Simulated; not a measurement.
## A computed series for BP: pressure series

Start from BP in the zinc blende structure (space group F-43m, No. 216; a = 4.548 Å).

Cell and atoms are relaxed at each pressure.

The values are results of DFT with PBE, PAW potentials and a 420 eV plane-wave cutoff, spin-orbit coupling left out, not measurements.

Candidates:
(a) P = 18 GPa
(b) P = 4.2 GPa
(c) P = 60 GPa

Base values:

```
Quantity    Value
--------  -------
Band gap  1.25 eV
```

Question: Order them by band gap, lowest first.

Answer: (c) P = 60 GPa (0.83 eV), (a) P = 18 GPa (1.11 eV), (b) P = 4.2 GPa (1.21 eV)

Semilocal Kohn–Sham gaps tend to fall short of experiment. No symmetry-breaking start was tried, so stability is untested. The cell may lie outside the range where this phase exists.
